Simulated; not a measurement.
Rock-salt ZnO (high-pressure phase), treated with BLYP (PAW).

Numerical settings: plane-wave cutoff 520 eV, 14×14×14 k mesh, Fermi–Dirac smearing 0.01 eV, scalar-relativistic PAW data made under PBE.

Properties against volume:

```
V (Å³/atom)  P (GPa)  direct gap at Γ (eV)  smallest gap on the k mesh (eV)
-----------  -------  --------------------  -------------------------------
9.899          10.68                 2.338                            1.040
10.110          6.70                 2.162                            0.939
10.320          3.15                 1.995                            0.843
10.531         -0.03                 1.837                            0.750
10.741         -2.88                 1.687                            0.662
10.952         -5.42                 1.544                            0.577
11.163         -7.70                 1.408                            0.496
```

The fundamental gap (0.75 eV at the equilibrium volume, with added k points) lies elsewhere than Γ–Γ.

Note: the relaxation could not lower the start's symmetry, so the cell can be a saddle point above a distorted one.
